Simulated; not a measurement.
Cell and atoms of amorphous Al$_{5}$Cr$_{5}$Ta$_{5}$Ti$_{5}$Zr$_{5}$N$_{25}$:

```xyz
50
Lattice="8.0952 0.0000 0.0000 0.0000 8.0952 0.0000 0.0000 0.0000 8.0952" Properties=species:S:1:pos:R:3 pbc="T T T"
Al     2.3642     7.4878     1.1631
Al     7.9741     5.9653     3.7796
Al     6.6714     0.9116     5.1430
Al     7.6652     6.4804     1.0705
Al     3.6398     4.1282     5.6948
Cr     5.9397     6.2611     5.8031
Cr     0.7380     2.9893     7.8948
Cr     0.3802     2.7474     2.1252
Cr     7.0306     1.3812     0.0890
Cr     0.2934     5.7498     6.4365
Ta     3.0278     2.3869     0.9375
Ta     3.4097     6.8989     5.5083
Ta     5.6825     1.6285     2.0113
Ta     5.2801     4.4842     0.8437
Ta     5.0030     7.0081     2.8860
Ti     3.6116     1.8117     3.8433
Ti     4.9815     7.0651     8.0281
Ti     6.3880     3.6081     6.7705
Ti     2.5070     5.0823     7.9082
Ti     4.0329     1.4248     6.4873
Zr     1.1245     0.2770     6.8162
Zr     0.8186     3.3401     5.1635
Zr     2.6233     4.8389     2.9476
Zr     0.9817     0.5511     3.5469
Zr     5.9666     3.9107     3.7802
N      7.8631     7.4133     5.0989
N      1.0600     1.2585     0.8148
N      1.8598     2.5685     3.3983
N      7.2669     4.7837     5.1872
N      4.4116     5.2382     6.9969
N      6.3412     7.9299     1.1947
N      3.2713     7.8771     7.4281
N      1.1089     6.5505     8.0485
N      4.9534     2.7893     5.3255
N      4.9676     2.3413     0.0262
N      7.0734     3.2159     0.7526
N      5.0656     8.0476     4.9962
N      2.5394     3.0552     6.9402
N      2.4346     0.6568     5.1308
N      1.6764     3.9590     1.2293
N      6.7000     5.6811     7.5818
N      4.3045     3.3235     2.3917
N      4.5352     5.5160     4.3619
N      3.7492     6.0322     1.4146
N      1.9942     5.2766     5.2502
N      3.6381     0.6149     2.1339
N      7.7179     1.9746     6.4426
N      7.2048     1.9545     3.5624
N      6.5576     5.5785     2.4195
N      1.0772     6.7552     2.5422
```

Computed with PBE, scalar-relativistic without spin-orbit coupling (plane waves to 420 eV, PAW). The run was not spin-polarised, so any magnetic moments on Cr, and their effect on its bonds, are left out.

A CHGNet melt-quench gave the starting glass, which DFT then relaxed. N atoms were pushed apart under 1.9 Å during the dynamics, to hinder bonds among them. The hot cell started wider than the set density and was brought back towards it in steps. It is the lowest in DFT energy of 2 quenches. It is a model cell: composition and starting density were chosen by hand, and all elements were melted together. No dispersion term was used. Its density started from a set value of 7.33 and ended at 7.34 g/cm³. The simulated quench (nominally 250 K/ps over its main leg) is rapid and tends to freeze in more defects than a deposited or slowly cooled glass has. One small periodic cell is one sample of the glass; other quenches scatter about these values. The volume was free in the relaxation, at fixed shape. Stress components on the final sampling reach 4.1 GPa. On a 2×2×2 Γ-centred mesh force components of up to 0.32 eV/Å stay, since the relaxation ran on one k-point at (1/4, 1/4, 1/4).

Bonds are counted up to Al-Al 2.66 Å, Al-Cr 2.86 Å, Al-Ta 2.89 Å, Al-Ti 2.89 Å, Al-Zr 3.04 Å, Al-N 2.30 Å, Cr-Cr 3.06 Å, Cr-Ta 3.09 Å, Cr-Ti 3.09 Å, Cr-Zr 3.23 Å, Cr-N 2.52 Å, Ta-Ta 3.12 Å, Ta-Ti 3.12 Å, Ta-Zr 3.27 Å, Ta-N 2.65 Å, Ti-Ti 3.12 Å, Ti-Zr 3.27 Å, Ti-N 2.54 Å, Zr-Zr 3.41 Å, Zr-N 2.71 Å, N-N 1.70 Å. Two cations that share two anions don't count as bonded, nor two that share one unless they lie closer than Al-Al 2.59 Å, Al-Cr 2.78 Å, Al-Ta 2.81 Å, Al-Ti 2.81 Å, Al-Zr 2.95 Å, Cr-Cr 2.97 Å, Cr-Ta 3.01 Å, Cr-Ti 3.01 Å, Cr-Zr 3.15 Å, Ta-Ta 3.04 Å, Ta-Ti 3.04 Å, Ta-Zr 3.18 Å, Ti-Ti 3.04 Å, Ti-Zr 3.18 Å, Zr-Zr 3.32 Å.

### Question
Give the coordination numbers, mean bond lengths and angles.

### Answer

```
Item                                                                                                          Result
---------------------------------  ---------------------------------------------------------------------------------
Mean coordination of Al by anions                                                          4.60 (2 with 4, 3 with 5)
Mean coordination of Cr by anions            5.20 (4 with 5, 1 with 6); 2 close contacts or bonds to cations besides
Mean coordination of Ta by anions                                                          6.20 (4 with 6, 1 with 7)
Mean coordination of Ti by anions            5.40 (3 with 5, 2 with 6); 1 close contacts or bonds to cations besides
Mean coordination of Zr by anions  5.80 (2 with 5, 2 with 6, 1 with 7); 5 close contacts or bonds to cations besides
Mean coordination of N                                                                   5.44 (14 with 5, 11 with 6)
Mean Ta-N bond                                                                  2.225 Å (spread 0.096 Å, 31 counted)
Mean Zr-N bond                                                                  2.277 Å (spread 0.109 Å, 29 counted)
Mean Ti-N bond                                                                  2.152 Å (spread 0.105 Å, 27 counted)
Mean Cr-N bond                                                                  2.075 Å (spread 0.107 Å, 26 counted)
Bond angle at Al                                                                           mean 107.4°, spread 26.9°
Bond angle at Cr                                                                           mean 104.2°, spread 31.2°
Bond angle at Ta                                                                           mean 102.5°, spread 28.7°
Bond angle at Ti                                                                           mean 103.4°, spread 28.3°
Bond angle at Zr                                                                            mean 99.8°, spread 31.6°
Bond angle at N                                                                            mean 104.5°, spread 29.2°
```

### Question
List the pairs of like atoms that count as bonded by the rules above.

### Answer
Zr22-Zr25 (3.31 Å), Zr22-Zr24 (3.23 Å).
